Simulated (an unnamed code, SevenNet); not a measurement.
For spinel MgAl2O4, the machine-learned potential SevenNet-l3i5 (trained on PBE and PBE+U data) gives:

- lattice constant a: 8.171 Å
- bulk modulus B0: 182 GPa

What does r²SCAN+rVV10 (plane waves, PAW; the unnamed code) give for the same quantities?


- lattice constant a: 8.070 Å (decreases by 1.2 %)
- bulk modulus: 203 GPa (grows by 12 %)

For comparison: lattice constant a 8.074 Å (measured, 0 K, fit to 77–300 K taken to 0 K; as tabulated in Grimes and Al-Ajaj (1992), doi:10.1088/0953-8984/4/30/004); bulk modulus 195 GPa (measured, 300 K, copied from a table, unchecked, not corrected to a static lattice; as tabulated in BurnMan's mineral tables).

Changes are worked out from the printed values.

Unless a cell is named, each level is at its own relaxed cell (SevenNet-l3i5 9.74, r²SCAN+rVV10 9.38 Å³/atom).

The unnamed code's density-functional and Hartree–Fock values are scalar-relativistic unless marked +SOC, with PAW data made under PBE.
